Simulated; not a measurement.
LiAlO₂ (R-3m, No. 166; structure not from a measured cell) was calculated with PBE-D4 (PAW).

Run with plane-wave cutoff 500 eV, 16×16×16 k mesh, gaussian smearing 0.02 eV, scalar-relativistic PAW data made under PBE.

Cell (relaxed at this level):

AlLiO$_{2}$ has the trigonal space group R-3m, hexagonal axes (No. 166), Pearson symbol hR4. Conventional cell: a = b = 2.8065 Å, c = 14.1603 Å, α = β = 90.00°, γ = 120.00°. Li on 3a has 6 O at 2.097 Å (octahedral). Al on 3b sees 6 O at 1.919 Å (octahedral). O on 6c sees 3 Al at 1.919 Å and 3 Li at 2.097 Å (octahedral). (Neighbours: up to the widest gap in distance over summed covalent radii, below 1.35, at either atom; cation-cation and far metal-metal contacts left out.)
(The calculation used a cell of 4 atoms; values per cell refer to that cell.)

**Question.** What does this level give for the band gap?

**Answer.** 
band gap: 6.43 eV (on the SCF k mesh)

Note: the relaxation could not lower the start's symmetry, so the cell can be a saddle point above a distorted one.

Computed values are for the static lattice.

The result took roughly 50 core-seconds.
